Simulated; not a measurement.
H on several surfaces, at the site that PBE finds strongest, against ½ H2(g): adsorption energy (eV) by functional, in the program (plane waves, PAW). All structures are PBE's; the other columns are single points with references at the same level. No spin-orbit coupling, Hubbard U or dispersion.

```
system                                                                      PBE   RPBE  r2SCAN
------------------------------------------------------------------------  -----  -----  ------
fcc Ag (111), hollow of Ag, 30 Å² an adsorbate                             0.25   0.41    0.21
fcc Rh (111), hollow Rh-Rh-Rh over Rh at depth 4.4 Å, 25 Å² an adsorbate  -0.55  -0.38   -0.61
bcc W (110), hollow W-W-W, 29 Å² an adsorbate                             -0.80  -0.67   -0.89
fcc Pd (111), hollow Pd-Pd-Pd over Pd at depth 4.5 Å, 27 Å² an adsorbate  -0.62  -0.45   -0.70
graphene basal plane, atop a C, 47 Å² an adsorbate                         1.47   1.56    1.39
fcc Cu (111), hollow Cu-Cu-Cu over Cu at depth 4.1 Å, 23 Å² an adsorbate  -0.14   0.01   -0.23
```

The rows are a random draw from the class, without slabs that broke up and higher cuts of a face. Sites are those after relaxation: on Ag, H started at a bridge and moved to the hollow, and on graphene it started at a hollow and bound to one C atom. Mean shift from PBE over these rows: RPBE 0.15 eV (from 0.09 to 0.18, 6 rows); r2SCAN -0.07 eV (from -0.09 to -0.04, 6 rows).

The program is a code for electronic structure.
